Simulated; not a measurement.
**How far PBE and PBEsol part for CaTiO3, pressure 30 GPa**

Start from CaTiO3 in the cubic perovskite structure (space group Pm-3m, No. 221; a = 3.882 Å; a model cell).

(Cell as relaxed with PBE.)

Levels (PAW, earlier PAW set): PBE (420 eV, spin-orbit coupling left out); PBEsol (420 eV, no spin-orbit coupling).

Each level relaxes its own structure.

```json
[
 {"base": "volume per atom", "PBE": "11.70 Å³", "PBEsol": "11.34 Å³"},
 {"base": "lattice parameter a", "PBE": "3.882 Å", "PBEsol": "3.841 Å"},
 {"base": "band gap", "PBE": "1.90 eV", "PBEsol": "1.89 eV"}
]
```

It is then changed as follows: a hydrostatic pressure of 30 GPa.

```tsv
quantity	PBE	PBEsol
smallest direct gap	2.46 eV	2.39 eV
shift of the gap caused by the change	+0.22 eV	+0.18 eV
gap character	indirect, R → Γ	indirect, R → Γ
band gap	2.11 eV	2.07 eV
lattice parameter a	3.719 Å	3.689 Å
```

PBE's smallest direct gap lies 0.07 eV above PBEsol's; PBE's shift of the gap caused by the change lies 0.04 eV above PBEsol's; PBE's band gap lies 0.04 eV above PBEsol's; PBE's lattice parameter a lies 0.030 Å above PBEsol's (0.8 %); the two agree on the gap character. Neither level is exact; PBEsol is the comparison here, not a measurement.

Load acts through the strain it causes; cell and atoms are relaxed under it. Stability against distortions was not tested. Competing high-pressure phases were not computed. All final runs are without spin polarisation. Many cubic perovskites are stable only at high temperature; tilts and polar distortions were not tested.
